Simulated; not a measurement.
Starting structure for Ti on the 1x1 (101) surface of anatase TiO2 (cut with top plane O), one in a 2x1 cell, started at the site 'hollow O-O-O over O at depth 4.4 Å'.

Host crystal: anatase TiO2, with a band gap (PBE, scalar-relativistic without spin-orbit coupling).

```yaml
crystal:
  lattice:
    - [7.59752, 0.00000, 0.00000]
    - [1.89938, 5.20899, 0.00000]
    - [0.00000, 0.00000, 28.50000]
  atoms:
    - { symbol: O, position: [0.14089, 0.43645, 0.33526] }
    - { symbol: O, position: [0.64089, 0.43645, 0.33526] }
    - { symbol: Ti, position: [0.06428, 0.74287, 0.36727] }
    - { symbol: Ti, position: [0.56428, 0.74287, 0.36727] }
    - { symbol: O, position: [0.28898, 0.84409, 0.35911] }
    - { symbol: O, position: [0.78898, 0.84409, 0.35911] }
    - { symbol: O, position: [0.46828, 0.12690, 0.38395] }
    - { symbol: O, position: [0.96828, 0.12690, 0.38395] }
    - { symbol: Ti, position: [0.19890, 0.20438, 0.38398] }
    - { symbol: Ti, position: [0.69890, 0.20438, 0.38398] }
    - { symbol: O, position: [0.11103, 0.55589, 0.41952] }
    - { symbol: O, position: [0.61103, 0.55589, 0.41952] }
    - { symbol: O, position: [0.21927, 0.12291, 0.45736] }
    - { symbol: O, position: [0.71927, 0.12291, 0.45736] }
    - { symbol: Ti, position: [0.13521, 0.45918, 0.48977] }
    - { symbol: Ti, position: [0.63521, 0.45918, 0.48977] }
    - { symbol: O, position: [0.36508, 0.53967, 0.49123] }
    - { symbol: O, position: [0.86508, 0.53967, 0.49123] }
    - { symbol: O, position: [0.04246, 0.83018, 0.50877] }
    - { symbol: O, position: [0.54246, 0.83018, 0.50877] }
    - { symbol: Ti, position: [0.27233, 0.91067, 0.51023] }
    - { symbol: Ti, position: [0.77233, 0.91067, 0.51023] }
    - { symbol: O, position: [0.18826, 0.24694, 0.54264] }
    - { symbol: O, position: [0.68826, 0.24694, 0.54264] }
    - { symbol: O, position: [0.29651, 0.81396, 0.58048] }
    - { symbol: O, position: [0.79651, 0.81396, 0.58048] }
    - { symbol: Ti, position: [0.20863, 0.16547, 0.61602] }
    - { symbol: Ti, position: [0.70863, 0.16547, 0.61602] }
    - { symbol: O, position: [0.43926, 0.24295, 0.61605] }
    - { symbol: O, position: [0.93926, 0.24295, 0.61605] }
    - { symbol: O, position: [0.11856, 0.52576, 0.64089] }
    - { symbol: O, position: [0.61856, 0.52576, 0.64089] }
    - { symbol: Ti, position: [0.34325, 0.62698, 0.63273] }
    - { symbol: Ti, position: [0.84325, 0.62698, 0.63273] }
    - { symbol: O, position: [0.26665, 0.93341, 0.66474] }
    - { symbol: O, position: [0.76665, 0.93341, 0.66474] }
    - { symbol: Ti, position: [0.02683, 0.89267, 0.71317] }
```

Computed with PBE (plane waves to 420 eV, PAW).

Slab: 37 atoms, 9.4 Å thick at the start under the adsorbate (thin: gaps and levels are the slab's own); k 3x4x1, smearing 0.01 eV, dipole-corrected; 14 atoms held, the rest relaxed; no symmetry held; spin-polarised, no spin-orbit, no U, no dispersion correction. Held atoms (counted from 1): 1, 2, 3, 4, 5, 6, 7, 8, 9, 10, 11, 12, 13, 14.

Q: Which atoms move most when this structure relaxes, how far, and what energy is gained?

A: the energy falls by 2.81 eV. The run ends with a moment of 1.4 μB a cell, a value that depends on the mesh. At the end it is bonded to 4 O + 5 Ti. In PBE it is, or lies within 0.03 eV of, the lowest of the starts that converged. Moves over a fifth of the largest (Å, atoms counted from 1):

```csv
atom,Δx,Δy,Δz
Ti37,0.00,0.29,-1.10
O31,-0.02,0.34,0.39
O30,0.10,-0.08,0.34
Ti27,0.08,-0.20,-0.18
O35,0.00,-0.10,0.22
```

Path of the relaxation:

```tsv
step	E − E_final (eV)	largest force component (eV/Å)
1	2.809	2.525
4	0.743	1.252
6	0.468	0.681
10	0.372	0.341
13	0.298	0.795
16	0.043	0.271
19	0.010	0.190
22	0.000	0.017
```
